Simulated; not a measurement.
# A computed series for ZrB2: response to strain

Consider ZrB₂ (space group P6/mmm, No. 191; a = 3.1552 Å, c = 3.5062 Å; relaxed with 0.1 eV smearing). Axes: x lies along a and z along c of the hexagonal cell.

Strains are applied to the cell and any free atomic positions relax.

Level of theory: PBEsol, PAW, 420 eV (no spin-orbit coupling).

Candidates:
(a) uniaxial strain ε_zz = +1.00 %
(b) uniaxial strain ε_zz = −2.50 %
(c) uniaxial strain ε_zz = −2.00 %
(d) uniaxial strain ε_zz = +3.00 %

Notes on the quantities. energy relative to the base: free energy F.

### Question
Order them by energy relative to the base, highest first.

### Answer
(d) uniaxial strain ε_zz = +3.00 % (+12 meV/atom), (b) uniaxial strain ε_zz = −2.50 % (+9.3 meV/atom), (c) uniaxial strain ε_zz = −2.00 % (+5.9 meV/atom), (a) uniaxial strain ε_zz = +1.00 % (+1.4 meV/atom)

No phonon test of stability was made. The final runs are not spin-polarised.
